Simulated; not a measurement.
A computed series for Sb: thickness series

Base system: Sb in the A7 type structure (space group R-3m, No. 166).

```cif
data_Sb2
_chemical_formula_sum 'Sb2'
_space_group_name_H-M_alt 'P 1'
_space_group_IT_number 1
_cell_length_a 4.44589
_cell_length_b 4.44589
_cell_length_c 4.44589
_cell_angle_alpha 58.154
_cell_angle_beta 58.154
_cell_angle_gamma 58.154
loop_
_space_group_symop_operation_xyz
  'x, y, z'
loop_
_atom_site_label
_atom_site_type_symbol
_atom_site_fract_x
_atom_site_fract_y
_atom_site_fract_z
_atom_site_occupancy
Sb1 Sb 0.23638 0.23638 0.23638 1
Sb2 Sb 0.76362 0.76362 0.76362 1
```

Free-standing slabs (2 atom(s) a layer) normal to the stacking axis with 15 Å of vacuum; in-plane cell relaxed.

The values are results of an electronic-structure code, PBE-D3(BJ), PAW, cutoff 420 eV, without spin-orbit coupling, not measurements.

Notes on the quantities. excess energy per area of both faces: slab less bulk energy over the cell's area: twice a surface energy; uncertain by up to 0.05 J/m².

```csv
change,in-plane lattice parameter a,excess energy per area of both faces,thickness between the outermost nuclei,shortest interatomic distance,band gap
base,4.446 Å,–,–,2.932 Å,zero
1 layer,2.946 Å,1.53 J/m²,–,2.931 Å,zero
2 layers,4.036 Å,0.83 J/m²,1.99 Å,2.851 Å,0.81 eV
3 layers,4.083 Å,1.40 J/m²,4.38 Å,2.767 Å,zero
4 layers,4.150 Å,1.06 J/m²,6.60 Å,2.887 Å,zero
```

The excess energy carries the mismatch between the slab's and the bulk's meshes. Spin-orbit coupling, missing from the scalar runs, can matter with Sb. No phonon test of stability was made.
